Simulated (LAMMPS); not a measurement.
Molecular dynamics of a melt of Cu (fcc) with 50 % of Cu sites Ta, 2048 atoms, cooled from 3250 K to 300 K at 1e+12 K/s, at zero pressure.

All values are model results, not measurements: classical MD, pair style eam/alloy, file CuTa.eam.alloy (LAMMPS).

- state found = glass
- density = 13.7 g/cm³ (one sample)
- volume per atom = 14.8 Å³/atom (one sample)
- enthalpy per atom = -5.784 eV/atom (one sample)
- first peak of g(r), Cu-Ta = 2.66 Å, height 5.1
- coordination number of Cu by Ta = 7.87 (counted to 3.82 Å)
- coordination number of Ta by Cu = 7.87 (counted to 3.82 Å)
- first peak of g(r), Ta-Ta = 2.80 Å, height 3.9
- coordination number of Ta by Ta = 7.57 (counted to 3.94 Å)
- first peak of g(r), Cu-Cu = 2.48 Å, height 4.4
- coordination number of Cu by Cu = 4.61 (counted to 3.26 Å)
- most common Cu-Cu-Ta angle = at the 3° bin centred on 61.5°, after smoothing over three bins (mean of all 95°)
- most common Ta-Cu-Ta angle = at the 3° bin centred on 61.5°, after smoothing over three bins (mean of all 98°)
- most common Cu-Cu-Cu angle = at the 3° bin centred on 58.5°, after smoothing over three bins (mean of all 99°)
- mean frequency of the vibrational (phonon) density of states = 4.2 THz
- energy above the random crystal at 0 K = 0.004 eV/atom
- cost = about 90 core-minutes (a rough figure)

Potential: file CuTa.eam.alloy of the LAMMPS distribution; its header cites X. W. Zhou, R. A. Johnson,  H. N. G. Wadley, Phys. Rev. B, 69, 144113 (2004).

```csv
angle (°),"probability per degree, Cu-Cu-Ta","probability per degree, Ta-Cu-Ta","probability per degree, Cu-Cu-Cu"
37.50,0.0000,0.0000,0.0000
40.50,0.0006,0.0000,0.0000
43.50,0.0026,0.0010,0.0003
46.50,0.0053,0.0046,0.0022
49.50,0.0079,0.0087,0.0074
52.50,0.0112,0.0113,0.0140
55.50,0.0159,0.0130,0.0199
58.50,0.0203,0.0163,0.0220
61.50,0.0219,0.0174,0.0179
64.50,0.0189,0.0160,0.0121
67.50,0.0135,0.0133,0.0084
70.50,0.0094,0.0103,0.0052
73.50,0.0071,0.0085,0.0040
76.50,0.0060,0.0070,0.0033
79.50,0.0055,0.0057,0.0031
82.50,0.0049,0.0052,0.0036
85.50,0.0049,0.0043,0.0041
88.50,0.0045,0.0041,0.0050
91.50,0.0051,0.0044,0.0059
94.50,0.0058,0.0047,0.0067
97.50,0.0069,0.0055,0.0082
100.5,0.0079,0.0067,0.0098
103.5,0.0093,0.0091,0.0110
106.5,0.0102,0.0110,0.0131
109.5,0.0111,0.0133,0.0144
112.5,0.0119,0.0137,0.0145
115.5,0.0116,0.0143,0.0141
118.5,0.0108,0.0133,0.0132
121.5,0.0097,0.0123,0.0114
124.5,0.0086,0.0103,0.0098
127.5,0.0076,0.0086,0.0082
130.5,0.0064,0.0072,0.0066
133.5,0.0054,0.0057,0.0058
136.5,0.0046,0.0049,0.0049
139.5,0.0042,0.0043,0.0042
142.5,0.0037,0.0037,0.0038
145.5,0.0035,0.0036,0.0035
148.5,0.0034,0.0034,0.0035
151.5,0.0033,0.0033,0.0034
154.5,0.0032,0.0034,0.0033
157.5,0.0032,0.0031,0.0034
160.5,0.0031,0.0031,0.0037
163.5,0.0031,0.0030,0.0030
166.5,0.0029,0.0028,0.0031
169.5,0.0027,0.0029,0.0033
172.5,0.0021,0.0026,0.0025
175.5,0.0012,0.0019,0.0018
178.5,0.0003,0.0007,0.0009
```

```csv
T (K),volume (Å³/atom)
3201,16.926
3102,16.854
3004,16.751
2906,16.690
2808,16.597
2709,16.556
2611,16.453
2512,16.383
2414,16.295
2316,16.216
2218,16.142
2119,16.064
2021,16.002
1922,15.924
1824,15.845
1726,15.773
1628,15.708
1529,15.628
1431,15.546
1332,15.465
1234,15.413
1136,15.328
1038,15.248
939.2,15.188
840.8,15.129
742.5,15.059
644.2,15.009
545.8,14.965
447.5,14.911
349.2,14.856
```
